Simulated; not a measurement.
Consider the following.

```
GaSb
1.0
    0.04437     3.05544     3.05544
    3.05544     0.04437     3.05544
    3.05544     3.05544     0.04437
Ga Sb
1 1
Direct
  0.00109   0.00109   0.00109
  0.24891   0.24891   0.24891
```

Level of theory: r2SCAN with spin-orbit coupling, rigid bands (plane waves, PAW). Condition of this run: biaxial stress in (111) of 1.8 GPa (compression positive) (the target of the relaxation). Cell: cell and atoms relaxed with PBEsol, then loaded as said.

### Question
Predict the electron conductivity mass (n e² τ/σ) at 300 K, as the mean of the mass tensor's three principal values.

### Answer
0.131 mₑ. The mass differs by direction: it is lighter along [111] than in the (111) plane.

### Question
Predict the hole conductivity mass (n e² τ/σ) at 300 K, as the mean of the mass tensor's three principal values.

### Answer
0.28 mₑ. The mass differs strongly by direction: it is much heavier along [111] than in the (111) plane.

### Question
And the band gap?

### Answer
0.36 eV at this level; semilocal functionals usually fall short of the measured gap.

Rigid bands, one relaxation time for all states, no polarons. Geometry: cell and atoms relaxed with PBEsol.
